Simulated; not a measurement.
A thermal frame of MgO (rock salt), cell Mg32O32, begun in the crystal structure [in the run: it stayed crystalline; mean temperature 2816 K (target 2850 K); density 3.17 g/cm³, volume +13 % from the start crystal's; mean pressure 1.5 GPa against a target of 0; under uneven stress (diagonal components 0.7 GPa apart)], from MD with r2SCAN at 2850 K. All values below come from r2SCAN (plane waves, PAW).

```json
{
 "plane_wave_cutoff": "500 eV",
 "k-points": "Γ only",
 "Fermi-Dirac width": "0.246 eV",
 "spin": "not polarised; no spin-orbit coupling"
}
```

A check of the k-sampling: on the last frame of the same run a denser mesh moved the r2SCAN forces by 0.008 eV/Å rms, the static pressure by 0.02 GPa and the free energy by -7 meV/atom.

```xyz
64
Lattice="8.7752 0.0000 0.0000 0.0000 8.7752 0.0000 0.0000 0.0000 8.7752" Properties=species:S:1:pos:R:3:forces:R:3 pbc="T T T"
O     2.6286   -0.0631    0.2959  -2.682  -0.456  -3.836
O     2.3682    2.0077    1.9815  -0.479   3.278   0.820
O     0.3679   -0.0296    2.3145  -2.095   0.749   0.119
O     0.3312    2.1923   -0.1242  -1.914  -0.113   1.991
Mg    0.1047    0.1464    0.0933  -0.581  -1.891   0.530
Mg   -0.1645    1.9265    1.9839   0.769  -0.367   1.649
Mg    2.2280    0.2144    2.0643   0.732  -2.800   2.134
Mg    2.4582    2.5140   -0.2823  -2.041  -1.727   1.769
O     2.4210   -0.1274    4.5760  -3.128   1.161   0.819
O     1.8360    1.9778    6.4618   1.621   1.667   2.692
O    -0.1331    0.0073    6.8116   0.881  -0.646  -0.790
O    -0.1646    2.0974    4.5978   0.854  -0.311  -0.734
Mg   -0.1190    0.0186    4.4171   0.959  -0.927  -0.997
Mg   -0.1048    2.1762    6.6368  -0.109  -0.059   0.847
Mg    2.2080    0.1672    6.9472   0.517  -2.931  -0.852
Mg    2.2916    1.9104    4.6605   0.775   0.771  -1.536
O     2.0249    4.4003    0.2311   0.073  -0.205  -0.458
O     1.9176    6.4607    2.3550   0.598  -1.107  -0.294
O    -0.6103    4.5288    2.2954   5.580  -1.539   2.030
O    -0.2025    6.6756    0.2358   1.549  -1.420  -0.650
Mg   -0.0592    4.2511    0.6344   0.272  -0.147  -5.375
Mg   -0.0481    6.4349    2.2067  -1.206   2.563   1.431
Mg    2.1894    4.5836    2.4694   1.213  -2.581   0.433
Mg    1.9705    6.3882    0.2649   0.462   1.474  -1.385
O     2.1828    4.1346    4.5793  -1.493   0.637  -1.094
O     2.0900    6.7390    6.7127  -0.511  -1.594   0.363
O    -0.2673    4.5419    6.6826   1.589  -1.191  -0.729
O    -0.3006    6.4316    4.5132   1.153   1.157   0.399
Mg   -0.2674    4.3549    4.4623  -0.826   0.143  -0.328
Mg   -0.3772    6.6498    6.8306   2.358  -1.799   0.250
Mg    1.6618    4.4832    6.4457   1.073   0.375   0.579
Mg    2.0173    6.7129    4.5564   0.498  -0.181  -0.063
O     6.8347   -0.2718    0.3211  -2.307   2.576  -0.432
O     6.6772    1.8629    2.0612  -1.406  -0.229   0.209
O     3.9994   -0.5950    2.5103   2.819   1.831  -1.087
O     4.5537    2.0813   -0.2567  -2.191   1.330   2.325
Mg    4.4733    0.1942    0.0170  -0.119  -2.058  -0.490
Mg    4.2487    2.3094    2.2601   1.154   0.381   1.073
Mg    6.0796   -0.1598    2.3729   1.025  -0.237   0.587
Mg    6.5056    1.9328    0.0512   0.400   1.316  -0.181
O     6.1579   -0.2592    4.4323   3.392   0.581   0.826
O     6.5451    2.1518    6.6893   2.688  -0.207   0.990
O     4.7056   -0.1221    6.8982  -0.960   0.024  -0.966
O     4.4893    2.0981    4.7115  -1.122  -0.290  -1.834
Mg    4.2544   -0.3950    4.6073   0.660   0.574   0.142
Mg    4.6537    2.1305    6.6372  -0.306  -0.777  -1.762
Mg    6.8255   -0.3201    6.5482  -4.994   0.904   0.630
Mg    6.7541    2.0364    4.8007  -3.909   0.895  -2.454
O     6.2212    4.2246    0.0582   2.792   0.088   0.983
O     6.4676    6.5355    2.5148  -1.080   1.665  -2.363
O     4.2589    4.2594    2.3589  -0.191   1.121  -0.146
O     4.2935    6.1419    0.0474  -0.393   1.610  -0.112
Mg    4.3559    4.2684   -0.2723   0.614  -0.435   1.683
Mg    4.1985    6.3307    1.9366  -0.330   0.308   2.153
Mg    6.4524    4.7194    2.2837  -4.444  -3.339   0.130
Mg    6.3617    6.6643    0.2214   0.880  -1.581  -1.044
O     6.3470    4.2354    4.3777   1.433   0.602   0.830
O     6.4447    6.3338    6.9143   0.094   2.120  -1.053
O     4.4084    4.1575    6.5444  -0.858   0.725   1.835
O     4.1842    6.2722    4.6808   0.127   0.947   0.331
Mg    4.3263    4.3112    4.6062  -0.157  -1.410  -0.928
Mg    4.1757    6.2075    6.7696   0.390   1.947  -0.432
Mg    6.5999    4.4211    6.7832  -1.050  -1.135   0.264
Mg    6.2151    6.3841    4.4446   0.886   0.172   0.560
```

* **free energy on this k-sampling (the code's own zero, not an all-electron total energy)**: -79920.1 eV
* **static pressure (no kinetic part)**: -2.83 GPa
* **rms force component**: 1.554 eV/Å
* **largest force**: 6.13 eV/Å on atom 19
* **Kohn-Sham gap at the supercell's Γ point**: 3.18 eV

Static stress tensor (GPa, compression positive):
```
-1.90  -0.56  -0.82
-0.56  -2.18   0.22
-0.82   0.22  -4.41
```
